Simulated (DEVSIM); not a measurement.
## abrupt In0.49Ga0.51P p-n junction

Structure: abrupt In0.49Ga0.51P p-n junction, at 300 K.

| layer (left to right) | material | thickness (μm) | Nd (cm⁻³) | Na (cm⁻³) | τn (s) | τp (s) |
|---|---|---|---|---|---|---|
| 1 | In0.49Ga0.51P | 0.260 | - | 9e17 | 3.6e-9 | 3.6e-9 |
| 2 | In0.49Ga0.51P | 1.80 | 7.5e15 | - | 3.6e-9 | 3.6e-9 |

Left contact: ohmic. Right contact: ohmic. Voltage is applied to the left contact. Recombination: SRH at mid-gap, radiative. Mobility is μmin + (μ − μmin)/(1 + (N/Nref)^α).

Constants are typed, rounded textbook-type inputs, not results; the design itself was drawn at random and stands for no fabricated device. Values at 300 K.

```tsv
parameter	In0.49Ga0.51P
gap (eV)	1.89
affinity (eV)	4
permittivity	11.8
Nc (cm⁻³)	9e17
Nv (cm⁻³)	1.3e19
μn (cm²/Vs)	1500
μp (cm²/Vs)	80
μn,min	400
μp,min	15
Nref,n	2e16
Nref,p	1.5e17
αn	0.7
αp	0.8
B (cm³/s)	1e-10
```

Simulated with DEVSIM: 1D drift-diffusion, Boltzmann statistics, complete ionisation; no tunnelling, impact ionisation, image-force lowering or self-heating.

```yaml
potential_step_across_the_device_at_zero_bias: 1.697 V
largest_field_in_the_device_at_zero_bias: 73000 V/cm
Dark forward voltage at 1 A/cm²: 1.476 V
Dark forward voltage at 100 A/cm²: 1.628 V
```

Dark forward current:

| V (V) | J (A/cm²) |
|---|---|
| 0.05 | 3.7e-14 |
| 0.10 | 1.3e-13 |
| 0.20 | 1.0e-12 |
| 0.25 | 2.7e-12 |
| 0.30 | 7.3e-12 |
| 0.35 | 2.0e-11 |
| 0.45 | 1.4e-10 |
| 0.50 | 3.8e-10 |
| 0.55 | 1.0e-9 |
| 0.65 | 7.5e-9 |
| 0.70 | 2.0e-8 |
| 0.75 | 5.5e-8 |
| 0.85 | 4.1e-7 |
| 0.90 | 1.1e-6 |
| 0.95 | 3.1e-6 |
| 1.00 | 8.5e-6 |
| 1.10 | 6.6e-5 |
| 1.15 | 0.00019 |
| 1.20 | 0.00055 |
| 1.30 | 0.0054 |
| 1.35 | 0.020 |
| 1.40 | 0.084 |
| 1.50 | 2.2 |
| 1.55 | 11 |
| 1.60 | 48 |
| 1.65 | 180 |
| 1.75 | 1700 |
| 1.80 | 3700 |

Dark reverse current:

```
V (V)   J (A/cm²)
------  ---------
-0.20    -5.4e-14
-0.50    -1.1e-13
-1.00    -2.0e-13
-1.50    -2.7e-13
-2.00    -3.4e-13
-3.00    -4.6e-13
-4.00    -5.6e-13
-5.00    -6.5e-13
-6.50    -7.8e-13
-8.00    -8.9e-13
-10.00   -1.0e-12
```
